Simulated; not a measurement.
Related cells compared by their band gap.

Cell A: MoS2 (P6₃/mmc), 6 atoms in the cell; spin state with PBE: run without spin, k-point mesh 12×12×4 on the run's own vectors.
```yaml
crystal:
  lattice:
    - [3.14921, 0.00000, 0.00000]
    - [-1.57461, 2.72730, 0.00000]
    - [0.00000, 0.00000, 12.08954]
  atoms:
    - { symbol: Mo, position: [0.66667, 0.33333, 0.75000] }
    - { symbol: S, position: [0.33333, 0.66667, 0.87952] }
    - { symbol: S, position: [0.33333, 0.66667, 0.62048] }
    - { symbol: Mo, position: [0.33333, 0.66667, 0.25000] }
    - { symbol: S, position: [0.66667, 0.33333, 0.37952] }
    - { symbol: S, position: [0.66667, 0.33333, 0.12048] }
```

Cell B: MoHS2 (P6₃mc), 8 atoms in the cell; this is a structure built by hand that this text hasn't matched to a measured one; spin state with PBE: run without spin, k-point mesh 12×12×4 on the run's own vectors.
```yaml
crystal:
  lattice:
    - [3.19133, 0.00000, 0.00000]
    - [-1.59566, 2.76377, 0.00000]
    - [0.00000, 0.00000, 12.65633]
  atoms:
    - { symbol: Mo, position: [0.66667, 0.33333, 0.99920] }
    - { symbol: S, position: [0.33333, 0.66667, 0.12083] }
    - { symbol: S, position: [0.33333, 0.66667, 0.87259] }
    - { symbol: Mo, position: [0.33333, 0.66667, 0.49920] }
    - { symbol: S, position: [0.66667, 0.33333, 0.62083] }
    - { symbol: S, position: [0.66667, 0.33333, 0.37259] }
    - { symbol: H, position: [0.33333, 0.66667, 0.23343] }
    - { symbol: H, position: [0.66667, 0.33333, 0.73343] }
```

All numbers come from an electronic-structure code, plane waves with PAW, the program's default PAW set, cutoff 420 eV, 500 eV for r2SCAN. The structures are at rest with PBE+D3(BJ); other levels are single points on them. Neutral cells; Fermi-Dirac smearing of at most 0.05 eV in the solids, energies taken to zero width. The lattices are those relaxed with PBE+D3(BJ), so at other levels the solids can be strained, which adds to the spread. Cells are local rest points, mostly with their start's symmetry. The d electrons get no Hubbard U. The runs are scalar-relativistic, without spin-orbit coupling. A dispersion term ran beside these levels; it doesn't touch the electrons. Gaps are highest filled to lowest empty Kohn-Sham level on the run's k-point mesh, states of defects and surfaces included; edges off the mesh make the true gap smaller, and under 0.08 eV counts as none.

Problem. What does PBE give for the band gap of each cell (eV)?

Solution. 
| cell | PBE |
|---|---|
| A | 0.78 (indirect) |
| B | none |

With PBE the value of A exceeds that of B by 0.78 eV.

Problem. How do the other levels compare?

Solution. 
```json
[
 {"system": "A", "r2SCAN": "0.89 (indirect)"},
 {"system": "B", "r2SCAN": "none"}
]
```

With r2SCAN the value of A exceeds that of B by 0.89 eV.
